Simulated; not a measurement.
Start from C in the diamond structure (space group Fd-3m, No. 227; a = 3.5603 Å). Axes: x, y, z lie along the cube axes.

Computed with r2SCAN (PAW; 500 eV plane waves; no spin-orbit coupling).

For the base:

```
Quantity                            Result
---------------------  -------------------
Valence-band top at Γ  0.00, 0.00, 0.00 eV
Band gap                           4.36 eV
Smallest direct gap                5.90 eV
```

It is then changed as follows: tensor shear ε_xy = +1.43 % (engineering shear γ = 0.0286); the atoms relax in the strained cell.

### Question
Predict the new valence-band top at Γ, band gap and smallest direct gap.

### Answer
The valence-band top at Γ (three highest levels, from the VBM) becomes 0.00, -0.05, -0.06 eV (base: 0.00, 0.00, 0.00 eV); the band gap decreases by 0.127 eV, from 4.36 eV to 4.24 eV; the smallest direct gap shrinks by 0.454 eV (5.90 eV → 5.44 eV).

Whether these cells are dynamically stable was not tested.
